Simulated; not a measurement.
Base system: SnS in the GeS type structure (space group Pnma, No. 62; a = 10.912 Å, b = 3.953 Å, c = 4.112 Å).

One thing is altered: a hydrostatic pressure of 0.9 GPa.

Levels (PAW): PBEsol-D3(BJ) (420 eV, without spin-orbit coupling); r2SCAN (500 eV, spin-orbit coupling left out).

The geometry is relaxed with PBEsol-D3(BJ).

| Item | Value |
|---|---|
| PBEsol-D3(BJ) smallest direct gap | 0.72 eV |
| PBEsol-D3(BJ) lowest conduction level above the VBM at special points | Γ 0.18 eV; Y 0.64 eV; U 0.86 eV; Z 1.11 eV |
| PBEsol-D3(BJ) width of the top valence band | 2.27 eV |

Question: Predict the smallest direct gap, lowest conduction level above the VBM at special points and width of the top valence band from r2SCAN.

Answer: The smallest direct gap rises by 0.17 eV (0.72 eV → 0.89 eV); the lowest conduction level above the VBM at special points changes from Γ 0.18 eV; Y 0.64 eV; U 0.86 eV; Z 1.11 eV to Γ 0.24 eV; Y 0.80 eV; U 0.98 eV; Z 1.13 eV; the width of the top valence band goes up by 0.28 eV (2.27 eV → 2.55 eV).

Single points use the geometry relaxed with PBEsol-D3(BJ). Their cutoffs differ, which shifts pressures a little. Load acts through the strain it causes; cell and atoms are relaxed under it. No phonon test of stability was made. The zero or small gap of SnS under pressure 0.9 GPa can change with the level of theory.
